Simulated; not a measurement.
The reference is MgO in the rock salt structure (space group Fm-3m, No. 225; a = 4.214 Å).

Levels (PAW): PBEsol (420 eV, spin-orbit coupling left out); r2SCAN (500 eV, no SOC).

The geometry is relaxed with PBEsol.

- PBEsol lowest conduction level above the VBM at special points = Γ 4.62 eV; L 7.74 eV; X 8.95 eV; K 9.94 eV
- PBEsol electron mass = 0.34 mₑ (at Γ)
- PBEsol hole mass = 0.38, 2.1, 2.1 mₑ (at Γ)
- PBEsol gap character = direct at Γ

With r2SCAN at the same geometry, the lowest conduction level above the VBM at special points changes from Γ 4.62 eV; L 7.74 eV; X 8.95 eV; K 9.94 eV to Γ 5.61 eV; L 8.82 eV; X 10.04 eV; K 11.07 eV; the electron mass changes from 0.34 mₑ (at Γ) to 0.31 mₑ (at Γ); the hole mass (degenerate bands, along [100]) becomes 0.44, 2.5, 2.5 mₑ (at Γ) (PBEsol: 0.38, 2.1, 2.1 mₑ (at Γ)); the gap character is still direct at Γ.

Single points use the geometry relaxed with PBEsol. Effective masses come from finite differences of ±0.01 Å⁻¹. Whether these cells are dynamically stable was not tested. The base started in Pnma and relaxed to Fm-3m at this level.
